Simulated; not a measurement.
Strongest site found for Si on several surfaces, with energies against bulk silicon, per atom (not a free Si atom).

Host crystals: zinc-blende GaAs, with a band gap; rock-salt MgO, with a band gap; anatase TiO2, with a band gap; monolayer 1H WS2, with a band gap (PBE, scalar-relativistic without spin-orbit coupling).

These are PBE (plane waves to 420 eV, PAW) values and carry that method's errors.

Counted are starts at which the adsorbate stayed whole and on top. Thin slabs; no dispersion, zero-point or thermal terms; negative values mean that Si is more stable on the surface than in bulk silicon, and positive ones don't mean that a free Si atom would stay unbound.

| surface, area an adsorbate | bonded to | E_ads (eV) | shortest bond to the host (Å) |
|---|---|---|---|
| zinc-blende GaAs (110) (As + Ga on top), 47 Å² | As + 2 Ga | 1.76 | 2.49 |
| fcc Cu (111), 23 Å² | 3 Cu | 0.70 | 2.30 |
| fcc Ni, ferromagnetic (111), 21 Å² | 3 Ni | [?] | 2.22 |
| anatase TiO2 (101) (O on top), 40 Å² | 3 O + 2 Ti | 0.97 | 1.76 |
| fcc Cu (100), 26 Å² | 4 Cu | 0.00 | 2.31 |
| hcp Co, ferromagnetic (0001), 22 Å² | 3 Co | [?] | 2.25 |
| rock-salt MgO (100) (Mg + O on top), 36 Å² | 4 Mg + O | 2.76 | 1.86 |
| fcc Ag (111), 30 Å² | 3 Ag | [?] | 2.46 |
| monolayer 1H WS2 basal plane, 79 Å² | S | 3.42 | 2.22 |

Task: What belongs in the gaps?

Result: 
- fcc Ni, ferromagnetic (111), 21 Å², E_ads (eV): -0.56
- hcp Co, ferromagnetic (0001), 22 Å², E_ads (eV): -0.24
- fcc Ag (111), 30 Å², E_ads (eV): 1.38
